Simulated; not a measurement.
**Defect calculation: Ga_C in diamond**

Method: PBE, PAW (plane waves to 420 eV). A supercell of 64 sites (2×2×2 repeats of a cell of 8 atoms) was used; the energies come from a 2×2×2 shifted sampling of its zone. Site at the start: the C site. Charged cells carry a point-charge image correction with potential alignment at far atoms. Dielectric constants: PBE linear response of the host. Host gap at this level: 4.13 eV. These values are not converged in cell size to better than tenths of an eV. Levels are measured in PBE's own, too narrow, gap. Spin–orbit coupling is left out. Each state is the lowest found from its start.

Formation energies E_f are given with the Fermi level at the valence-band maximum. Chemical conditions: host crystal and elements as references (Δμ(C) = 0.14 eV, Δμ(Ga) = 0.00 eV; Ga taken from its element, since no compound that bounds it was computed at this level; only phases computed here count, gases as isolated molecules at 0 K). Reference phases: C: graphite, Ga: alpha gallium.

Charges with a result: +1, 0, −1. Others weren't obtained, and one of them could lie lower, also by skipping a charge.

```
charge         moment (μB)  point group  largest move off a lattice site (Å)  image correction with alignment (eV)  E_f, host crystal and elements as references (eV)
------  ------------------  -----------  -----------------------------------  ------------------------------------  -------------------------------------------------
+1†     not spin-polarised            –                                 0.26                                  0.65                                                  –
0                      1.0      near Td                                 0.26                                  0.00                                               8.82
−1      not spin-polarised           Td                                 0.24                                  0.04                                               9.60
```

† Not settled in this cell, so no level is given: charge +1: carriers not clearly localised, level within 0.1 eV of a band edge or past it.

Point groups are those of the whole cell at tolerances of 0.03 and 0.1 Å ("near" where only the looser one holds); none is given for unsettled states.

Transition levels above the valence-band maximum: ε(0/−1) = 0.78 eV. With a charge missing or unsettled, these needn't be thermodynamic levels.

Flagged in the runs: a doubtful potential alignment.

All states together cost very roughly 24 core-minutes.
